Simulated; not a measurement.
# (MgS)12/(ZnSe)3 zinc blende (111) superlattice on MgS (MgS held in this type, which need not be the stable form)

A (111) superlattice of 12 double layers of MgS and 3 of ZnSe (both in the zinc blende type), in-plane lattice that of MgS; the cell holds Mg12S12Zn3Se3 (MgS held in this type, which need not be the stable form). Offsets are the edge of ZnSe less that of MgS.

Values marked by level come from PBE (plane waves to 420 eV, PAW); HSE06 (plane waves to 420 eV, PAW). Geometries and values that name no level are of the first. Spin–orbit coupling is left out; PBE gaps are too small against experiment. Its k-point mesh 9×9×1, Fermi–Dirac width 0.01 eV. HSE06 ran on meshes of its own (6×6×2); its edges and gaps are taken over the mesh and over extra points off it, mostly where PBE has its edges.

The period is 49.47 Å. The in-plane lattice vector comes out as 4.029 Å, the strain of bulk ZnSe held on this lattice, in plane and along the normal comes out as -0.61 %, then +0.38 % and the PBE gap of the superlattice over the mesh and listed points off it is 1.60 eV. The valence offset, ZnSe less MgS (PBE) is +1.35 eV and the valence offset, ZnSe less MgS (HSE06 edges on the PBE line-up) comes out as +1.44 eV.

```xyz
30
Lattice="4.0292 0.0000 0.0000 -2.0146 3.4894 0.0000 0.0000 0.0000 49.4673" Properties=species:S:1:pos:R:3 pbc="T T T"
Mg     0.0000     0.0000     0.0329
S      0.0000     0.0000     2.5016
Mg     0.0000     2.3262     3.3223
S      0.0000     2.3262     5.7884
Mg     2.0146     1.1631     6.6103
S      2.0146     1.1631     9.0765
Mg     0.0000     0.0000     9.8983
S      0.0000     0.0000    12.3647
Mg     0.0000     2.3262    13.1867
S      0.0000     2.3262    15.6533
Mg     2.0146     1.1631    16.4755
S      2.0146     1.1631    18.9424
Mg     0.0000     0.0000    19.7648
S      0.0000     0.0000    22.2320
Mg     0.0000     2.3262    23.0547
S      0.0000     2.3262    25.5221
Mg     2.0146     1.1631    26.3450
S      2.0146     1.1631    28.8127
Mg     0.0000     0.0000    29.6357
S      0.0000     0.0000    32.1035
Mg     0.0000     2.3262    32.9265
S      0.0000     2.3262    35.3945
Mg     2.0146     1.1631    36.2141
S      2.0146     1.1631    38.6867
Zn     0.0000     0.0000    39.3944
Se     0.0000     0.0000    41.8741
Zn     0.0000     2.3262    42.7120
Se     0.0000     2.3262    45.1925
Zn     2.0146     1.1631    46.0318
Se     2.0146     1.1631    48.5090
```
